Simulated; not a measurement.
Start from Au in the fcc (Cu type) structure (space group Fm-3m, No. 225; a = 4.158 Å; relaxed with 0.1 eV smearing). Axes: x, y, z lie along the cube axes.

Level of theory: PBE, PAW, cutoff 420 eV, scalar-relativistic without spin-orbit coupling, earlier PAW set.

Before the change:

The pressure comes out as 0.0 GPa.

Now apply this change: biaxial strain +1.07 %, plane normal [111], relaxed out of plane (Cartesian); in-plane vectors clamped, the third vector and the atoms free.

Predict the new pressure.

The pressure (mean of the normal stresses, compression positive) goes from zero to -0.7 GPa.

What does the calculation give for the ratio −ε⊥/ε∥ after the change?

The ratio −ε⊥/ε∥ amounts to 1.47.

What does the calculation give for the energy relative to the base after the change?

The energy goes up by 1.2 meV/atom.

Stability against distortions was not tested.
